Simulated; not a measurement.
Start from NiSb in the NiAs type structure (space group P6_3/mmc, No. 194; not spin-polarised; relaxed with 0.1 eV smearing).

```
NiSb
1.0
    3.92100     0.00000     0.00000
   -1.96050     3.39569     0.00000
    0.00000     0.00000     5.06352
Ni Sb
2 2
Direct
  0.00000   0.00000   0.00000
  0.00000   0.00000   0.50000
  0.33333   0.66667   0.25000
  0.66667   0.33333   0.75000
```

All numbers come from PBEsol, PAW, 420 eV (no SOC).

For the base:

```
Property    Value
--------  -------
Pressure  0.0 GPa
```

The change: an isotropic linear strain of −0.60 %; the atoms relax in the strained cell.

Q: How does this affect the energy relative to the base and pressure?

A: The energy rises by 2.2 meV/atom; the pressure (mean of the normal stresses, compression positive) goes from zero to 2.4 GPa.

Stability against distortions was not tested. Seeded moments were not kept for the base. The final runs are not spin-polarised.
